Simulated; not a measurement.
A periodic model of liquid or glassy (it is in mid-quench) Ge$_{24}$S$_{48}$: The frame is taken from the quench, at a set temperature of 1015 K (mean kinetic temperature of the ramp that ends there 1114 K), run with the CHGNet potential and a short-range wall. The volume is set by the preparation, not predicted. It is a model cell: composition and starting density were chosen by hand, and all elements were melted together. Levels lie close to the Fermi energy in this frame, and no moments were tried. The stretch lasted under a few ps.

```xyz
72
Lattice="12.5578 0.0000 0.0000 0.0000 12.5578 0.0000 0.0000 0.0000 12.5578" Properties=species:S:1:pos:R:3 pbc="T T T"
Ge     4.1968    12.4535     4.8018
Ge     1.5069     4.8156     8.8413
Ge    11.9866     3.8583     6.2017
Ge     3.7158     6.9208     9.6746
Ge     2.9887    10.7862     7.3309
Ge    11.4575    11.8668     0.1963
Ge     4.2647     1.0905    11.0284
Ge    11.5019    10.3285     7.8626
Ge     7.6238    11.8644    10.1743
Ge     8.1986     2.5430     9.2933
Ge    12.1981     2.4180     1.2852
Ge    12.2490    11.2254     3.1407
Ge     8.6280     5.6162     1.4904
Ge     9.2487     1.3816     4.7770
Ge     8.6596     8.1060     9.9966
Ge     3.5219     9.2354     3.2537
Ge     6.5834     4.2904    11.4412
Ge     4.4720     4.9379     3.6243
Ge     3.7973     1.9859     1.9988
Ge     5.4462     7.9257     0.8749
Ge     0.7389     4.9020     3.0115
Ge    12.2352     8.4804     1.8124
Ge     4.3442     7.5564     6.9637
Ge     0.7664     1.8859    11.2562
S     10.1062     9.3400    11.3406
S      7.2044     7.0507     6.6541
S     11.6870     7.9764     8.6202
S     10.6198     3.7918     9.9868
S      4.2134     9.7512     0.7815
S      9.7294    11.8231     4.6699
S      0.9522    11.6365     6.9221
S     12.3497     2.8935     3.7064
S     10.9305     1.9637     6.2721
S     12.4838     3.9338    10.5646
S     11.7171     0.5560    10.7841
S      1.0096     2.7891     7.4326
S     11.6976     6.4999     3.1554
S      9.2913     0.4852     8.8336
S     10.4864    10.0850     2.3909
S      2.3062     0.6353     9.9827
S      7.8693     5.8676     9.9578
S      1.6599     6.9497    10.5483
S      4.3790     7.2202     2.7760
S     10.5851     0.8229     1.7087
S     12.5246     8.2509     6.7645
S     10.0778    10.3851     6.0629
S      5.9688     7.8392     5.2882
S      3.9471     4.0167     1.4966
S      8.0527     3.8059     0.2139
S      2.2632     5.2346     4.5075
S      4.3047     0.2945     6.9493
S      2.7771     1.1529     3.9114
S      1.0861     9.3967     3.4110
S      5.6181     2.7192    10.1604
S      7.9872     5.4435     3.5241
S      4.9073     0.6978     0.6792
S      7.6689     7.6679     1.2854
S      4.9785    10.9087     3.7687
S      2.7509     8.7027     5.8036
S      4.1749     5.4328     7.9689
S      9.8988     7.1958     7.9422
S      1.4276     1.0131     1.1760
S      5.4037    11.9266    10.2445
S      9.3673    11.0399    12.0463
S      9.2991     3.0662     6.7878
S      5.4531     6.5087    11.8077
S      4.6286     9.0254     8.8088
S      0.7346     4.2944     0.9242
S      8.2928    10.2966     8.6534
S      0.8058    10.7656     0.6128
S      7.1264     1.5965     4.9063
S      7.2174     3.5914     3.6982
```

Calculation: PBE, scalar-relativistic without spin-orbit coupling (plane waves to 420 eV, PAW). Sampling: one k-point at (1/4, 1/4, 1/4); Fermi-Dirac width 0.1 eV; no spin polarisation. One k-point is coarse where levels lie close to the Fermi energy, as here: forces can move by some tenths of an eV/Å on a denser mesh.

Task: What static pressure (without the ions' kinetic part) does the frame have on this sampling and cutoff?

Result: 2.80 GPa

Task: Which atoms bear the largest forces, and how large is the r.m.s. force component?

Result: Ge17 (3.58 eV/Å along [-0.31, 0.81, -0.50]), Ge1 (3.02 eV/Å along [0.19, 0.50, 0.84]), S49 (2.91 eV/Å along [0.50, -0.51, 0.70]), S33 (2.86 eV/Å along [-0.07, -0.89, 0.45]), S55 (2.66 eV/Å along [-0.10, 0.10, 0.99]), S58 (2.56 eV/Å along [0.77, -0.49, -0.41]), Ge13 (2.48 eV/Å along [0.63, 0.30, -0.72]), Ge10 (2.46 eV/Å along [0.81, -0.17, -0.56]). The r.m.s. component is 0.94 eV/Å.
